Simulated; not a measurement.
# Response to strain in BeSe

The parent structure is BeSe in the zinc blende structure (space group F-43m, No. 216; a = 5.129 Å). Axes: x, y, z lie along the cube axes.

Strains are applied to the cell and any free atomic positions relax.

Computed with PBEsol/PAW, without spin-orbit coupling.

Candidates:
(a) uniaxial strain ε_zz = −1.50 %
(b) uniaxial strain ε_zz = −2.50 %
(c) uniaxial strain ε_zz = +0.50 %
(d) uniaxial strain ε_zz = +1.50 %
(e) uniaxial strain ε_zz = +2.50 %

Before the change:

- Smallest direct gap = 4.28 eV

Q: Order them by smallest direct gap, highest first.

A: (b) uniaxial strain ε_zz = −2.50 % (4.38 eV), (a) uniaxial strain ε_zz = −1.50 % (4.34 eV), (c) uniaxial strain ε_zz = +0.50 % (4.24 eV), (d) uniaxial strain ε_zz = +1.50 % (4.15 eV), (e) uniaxial strain ε_zz = +2.50 % (4.06 eV)

No phonon test of stability was made.
